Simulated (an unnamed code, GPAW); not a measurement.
A GPAW input for a self-consistent single point of LiCuS2 (Pnnm, 8 atoms in the cell) (DFT LDA (Perdew-Wang 92), plane waves, GPAW PAW datasets LDA (gpaw-data 1.0.1)):

```python
from ase import Atoms
from ase.units import GPa
from gpaw import GPAW, PW

atoms = Atoms(['Li', 'Li', 'Cu', 'Cu', 'S', 'S', 'S', 'S'],
              cell=[[5.965540, 0.000000, 0.000000],
                    [0.000000, 6.654610, 0.000000],
                    [0.000000, 0.000000, 3.374990]],
              scaled_positions=[[0.000000, 0.500000, 0.500000],
                                [0.500000, 0.000000, 0.000000],
                                [0.000000, 0.000000, 0.000000],
                                [0.500000, 0.500000, 0.500000],
                                [0.184060, 0.854060, 0.500000],
                                [0.815940, 0.145940, 0.500000],
                                [0.684060, 0.645940, 0.000000],
                                [0.315940, 0.354060, 0.000000]],
              pbc=True)

calc = GPAW(mode=PW(800),
            xc='LDA',
            kpts=(3, 3, 5),
            occupations={'name': 'fixed-uniform'},
            nbands=-6,
            convergence={'density': 1e-05, 'energy': 1e-05, 'bands': -4},
            symmetry={'symmorphic': False, 'tolerance': 0.0005},
            maxiter=100,
            txt='-')

atoms.calc = calc

energy = atoms.get_potential_energy()
print('Energy (eV):', round(energy, 6))
forces = atoms.get_forces()
print('Forces (eV/Ang):')
print(forces.round(5))
stress = atoms.get_stress()
print('Stress (GPa, Voigt):', (stress / GPa).round(4))
```

Q: Give the unnamed-code input for the same structure, mesh, smearing and functional.

A: This is the input that was run; spellings and numerical settings could be chosen otherwise.

Unnamed-code input:
```yaml
crystal:
  lattice:
    - [5.96554000, 0.00000000, 0.00000000]
    - [0.00000000, 6.65461000, 0.00000000]
    - [0.00000000, 0.00000000, 3.37499000]
  atoms:
    - { symbol: Li, position_ang: [0.00000000, 3.32730500, 1.68749500] }
    - { symbol: Li, position_ang: [2.98277000, 0.00000000, 0.00000000] }
    - { symbol: Cu, position_ang: [0.00000000, 0.00000000, 0.00000000] }
    - { symbol: Cu, position_ang: [2.98277000, 3.32730500, 1.68749500] }
    - { symbol: S, position_ang: [1.09801729, 5.68343622, 1.68749500] }
    - { symbol: S, position_ang: [4.86752271, 0.97117378, 1.68749500] }
    - { symbol: S, position_ang: [4.08078729, 4.29847878, 0.00000000] }
    - { symbol: S, position_ang: [1.88475271, 2.35613122, 0.00000000] }
basis:
  ecutwfc: 30.9 Ry
kpoints:
  mp_grid: { grid: [3, 3, 5] }
hamiltonian:
  xc: lda
  pseudopotentials: { paw: { folder: ./paw }, kind: paw }
scf:
  occupations: { method: fixed }
output:
  forces: true
  eigenvalues: true
  stress: true
```

Basis, cutoffs, solver keys and any potentials are the target program's own. This input uses DFT, LDA (PW92), plane waves, PAW files made with PBE. LDA parametrisations can differ slightly between programs.

The starting cell comes from a database of computed structures (which also holds hypothetical and non-ambient phases and stackings), without a prior relaxation at this level.
